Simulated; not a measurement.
## Computed paths: interstitial Li in wurtzite ZnO, charge state +1

Defect: interstitial Li in wurtzite ZnO, charge state +1. Level of theory: HSE06, atoms relaxed with HSE06 at the PBE lattice, PAW (plane waves to 420 eV).

72-site cell at the relaxed PBE lattice, a 2×2×2 k-point mesh shifted by half a step along c, smearing 0.01 eV, spin-restricted, no finite-size correction. Static, classical nuclei. The charge state is imposed; whether it is stable for some Fermi level was not computed. Sites that were not tried may lie lower.

```tsv
Route	Start site over the lowest site run (eV)	Hop (Å)	Forward barrier (eV)	Backward barrier (eV)	Neighbours at the start	Neighbours at the saddle	Saddle order
several atoms move together, Li the farthest	0.00	1.91	0.68	0.03	3 O at 1.91; 3 Zn at 2.45, 3 Zn at 2.46 Å	O at 1.76, 2 O at 1.86; Zn at 2.06 Å	not checked, on a symmetry element
one Li atom jumps by itself	0.00	2.64	0.71	0.71	3 O at 1.91; 3 Zn at 2.45, 3 Zn at 2.46 Å	O at 1.89, 2 O at 1.90; 3 Zn at 2.17 Å	not checked, on a symmetry element
```

Paths come from nudged elastic bands with a climbing image. Only some of the routes found with PBE were run again as HSE06 bands, so lower ones may be missing here.  A band can be held on a symmetry element, so unchecked saddle points there may be too high.
